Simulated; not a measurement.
Surface energy of the (110) surface of rock-salt NaCl in its 1x1 cell (cut with top plane Cl + Na, bottom plane Cl + Na), outermost plane spacing 2.01 Å in the ideal cut, worked from total energies, which count from the potentials' own zero.

Method: LDA, at the PBE geometry (plane waves to 420 eV, PAW).

Set-up: 14 atoms, Cl7Na7, 12.1 Å thick at the start; mesh 6x5x1; 0.025 eV smearing; dipole correction on; single point; on the structure that PBE left under its start's symmetry; no spin, no spin-orbit, no U.

| quantity | value |
|---|---|
| slab, Cl7Na7 | -17598.7333 eV |
| bulk cell, ClNa, on the slab's in-plane mesh | -2514.2745 eV |
| area of one face | 22.953 Å² |

Problem. What surface energy follows, as the mean over the slab's two faces?

Solution. the slab holds N = 7 bulk cells, so E(slab) − N·E(bulk) = 1.188 eV. Divided by 2A = 45.91 Å² this is 25.9 meV/Å², and with 1 eV/Å² = 16.02 J/m², γ = 0.41 J/m².
